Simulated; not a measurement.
Reference: BP (F-43m), r2SCAN with spin-orbit coupling, rigid bands (plane waves, PAW); axes and stresses refer to this cell.

```xyz
2
Lattice="0.0000 2.2683 2.2683 2.2683 0.0000 2.2683 2.2683 2.2683 0.0000" Properties=species:S:1:pos:R:3 pbc="T T T"
B      0.0000     0.0000     0.0000
P      1.1341     1.1341     1.1341
```

The Seebeck coefficient, p-type 1e19 cm⁻³ is 317 μV/K and the Seebeck coefficient, n-type 1e19 cm⁻³ is -335 μV/K. The band gap is 1.40 eV.

| Change | Seebeck coefficient, p-type 1e19 cm⁻³ | Seebeck coefficient, n-type 1e19 cm⁻³ | band gap |
|---|---|---|---|
| biaxial stress xx = yy = -1 GPa (compression positive) | 309 μV/K | -320 μV/K | 1.35 eV |
| hydrostatic pressure -2 GPa | 317 μV/K | -335 μV/K | 1.42 eV |
| hydrostatic pressure 10 GPa | [?] | -341 μV/K | 1.32 eV |
| hydrostatic pressure 2 GPa | 318 μV/K | -336 μV/K | 1.38 eV |
| hydrostatic pressure 5 GPa | [?] | -338 μV/K | 1.36 eV |
| uniaxial stress zz = 2 GPa (compression positive) | [?] | -283 μV/K | 1.29 eV |

### Question
Fill in the missing entries.

### Answer

- hydrostatic pressure 10 GPa, Seebeck coefficient, p-type 1e19 cm⁻³: 320 μV/K
- hydrostatic pressure 5 GPa, Seebeck coefficient, p-type 1e19 cm⁻³: 319 μV/K
- uniaxial stress zz = 2 GPa (compression positive), Seebeck coefficient, p-type 1e19 cm⁻³: 283 μV/K

Seebeck coefficients are for the stated density at 300 K, with one relaxation time for all states and whether or not that doping can be reached. Stresses and pressures are the targets of the relaxation.  The structure type is held under load, also where the real crystal would transform.
